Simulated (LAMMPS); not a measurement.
Film growth with the substrate temperature varied; first case: 320 Ni atoms arriving one at a time, 3 ps apart with 0.2 eV each, on 1014 Å² of the (001) face of Ni (fcc) held at 350 K.

All values are model results, not measurements: classical MD, pair style eam/alloy, file CuNi.eam.alloy; code LAMMPS.

```tsv
T (K)	crystalline share	film	roughness	height	below the old surface
350	-	-	0.84 Å	3.8 Å	0 of 320
860	1.0	crystalline	0.74 Å	3.4 Å	33 of 320
1120	1.0	crystalline	0.044 Å	3.2 Å	63 of 320
```

A dash means that the crystalline share was not evaluated, not that the film is disordered. The 320 atoms nearly fill two atomic layers, so the very low roughness at 1120 K is that of an almost complete top layer; a dose that ends in mid-layer would leave a rougher surface.

Caution: growth rates of MD are many orders above those of real deposition.
